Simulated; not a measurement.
Nb vacancy (V_Nb) in bcc Nb (start: the Nb site; 54-site cell, 4×4×4 shifted sampling), host crystal and elements as references (Δμ(Nb) = 0.00 eV; only phases computed here count, gases as isolated molecules at 0 K). These are PBE, PAW (plane waves to 420 eV) values and carry that method's errors. In charge state 0 (not spin-polarised) the formation energy is 2.85 eV. The crystal has 5.51 × 10^22 Nb sites per cm³.

Task: Estimate the equilibrium concentration at 900 K in the dilute limit, leaving out vibrational entropy and degeneracy.

Result: kT = 0.0776 eV; c = N exp(−E_f / kT) = 5.51 × 10^22 × exp(−36.7) ≈ 6 × 10^6 cm^-3. An error of 0.2 eV in E_f moves this by a factor of 13.
